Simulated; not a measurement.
The parent structure is CdSe in the zinc blende structure (space group F-43m, No. 216; a = 6.007 Å). Axes: x, y, z lie along the cube axes.

Structures relaxed with LDA, scalar-relativistic without spin-orbit coupling.

Base:

Simulated powder pattern, Co Kα, λ = 1.79026 Å (kinematic, ideal powder, no thermal factors, no anomalous dispersion; the 14 strongest lines at most, above 2 %, up to 2θ = 90°):

| 2θ (°) | I/Imax (%) | hkl |
|---|---|---|
| 29.91 | 100 | (111) |
| 34.68 | 3.2 | (200) |
| 49.85 | 71 | (220) |
| 59.23 | 44 | (311) |
| 73.17 | 11 | (400) |
| 81.01 | 18 | (331) |

The change: tensile biaxial strain of 2.50 % in the plane normal to [111], as in epitaxy on a mismatched substrate; the out-of-plane cell vector and the atoms relax.

**Question.** Predict the new powder pattern.

**Answer.** 
Simulated powder pattern, Co Kα, λ = 1.79026 Å (kinematic, ideal powder, no thermal factors, no anomalous dispersion; the 14 strongest lines at most, above 2 %, up to 2θ = 90°):

```
2θ (°)  I/Imax (%)       hkl
------  ----------  --------
29.33          100  (1 -1 1)
30.62           35     (111)
34.38          4.6     (200)
48.56           51  (2 -2 0)
50.25           45     (202)
57.74           15  (1 -3 1)
58.50           34  (3 -1 1)
60.00           11     (311)
72.47           15     (400)
78.72           12  (3 -3 1)
80.69          4.8  (3 -1 3)
82.64          7.3     (313)
```

The indices refer to the base's conventional cell; one index is shown for lines that coincide. The space group is now R3m (No. 160).

Stability against distortions was not tested.
